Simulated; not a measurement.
H in place of one F (substitutional hydride) in rock-salt LiF: one set of geometries, relaxed with PBE, evaluated (PAW, plane waves to 420 eV, 500 eV under r2SCAN) with PBE, r2SCAN.

Details: 64-site cell; 2×2×2 shifted k-points; the H sits at the centre of the emptied F site, with six Li neighbours; charged states image-corrected; finite-size errors of tenths of an eV; relaxed from one start, so a lower configuration may exist; flagged in the runs: a doubtful potential alignment.

| quantity | PBE | r2SCAN |
|---|---|---|
| host gap (eV) | 8.83 | [?] |
| ε(+1/0) above the VBM (eV) | 1.94 | [?] |
| largest moment on one atom at charge +1 (μB) | 0.69 | [?] |
| neutral formation energy against F2 molecule in a box, H2 molecule in a box (eV) | 5.17 | [?] |

Task: Given the lower rungs, what does r2SCAN give?

Result: 
- host gap (eV), r2SCAN: 9.79
- ε(+1/0) above the VBM (eV), r2SCAN: 2.42
- largest moment on one atom at charge +1 (μB), r2SCAN: 0.70
- neutral formation energy against F2 molecule in a box, H2 molecule in a box (eV), r2SCAN: 5.51

The program is an electronic-structure code.
